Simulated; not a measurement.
Consider interstitial Li in rock-salt SrO, charge state +1. The step: a direct jump of one Li atom; the atom moves 2.60 Å along (0.00, -0.50, 0.00) of the unit cell; the moving atom starts with neighbours 4 O at 2.03; 4 Sr at 2.49 Å and ends with 4 O at 2.03; 4 Sr at 2.49 Å. A PBE band (plane-wave PAW, the Γ point alone, 64 host sites, 22 SCF runs with any check of the saddle's order, static, no finite-size correction) gives a forward barrier of 0.79 eV. The saddle point's order was not checked, and it lies on a symmetry element of the cell, where a band can be held. The charge state is imposed; whether it is stable for some Fermi level was not computed. Sites that were not tried may lie lower.

Single points at the band's start and saddle point can refine it. Rough cost of one point, in units of the band's mean SCF on the same machine:

| Level | Cost of one point |
|---|---|
| PBE, a 2×2×2 k-point mesh shifted by half a step | about 9 |
| r2SCAN at 500 eV, the Γ point alone | about 3 |

Task: Which of these move the barrier by more than 0.1 eV, and how far does each move it?

Result: Not one does. PBE, a 2×2×2 k-point mesh shifted by half a step: -0.01 eV; r2SCAN at 500 eV, the Γ point alone: +0.05 eV. Each functional is compared with PBE at the same k-points.

The program is a code for electronic structure.
